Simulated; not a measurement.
Start from SnS$_{2}$ in the CdI2 type structure (space group P-3m1, No. 164; a = 3.669 Å, c = 5.806 Å; layered, stacked along the Cartesian z axis). Axes: x lies along a and z along c of the hexagonal cell.

Method: PBE-D3(BJ), scalar-relativistic without spin-orbit coupling.

One thing is altered: uniaxial strain ε_xx = −0.84 %, all other strain components held at zero; the atoms relax in the strained cell.

### Question
What happens to the stress and energy relative to the base?

### Answer
The stress (xx, yy, zz, yz, xz, xy; compression positive) is (1.09, 0.28, 0.12, -0.03, 0.00, 0.00) GPa; the energy rises by 0.6 meV/atom.

Whether these cells are dynamically stable was not tested.
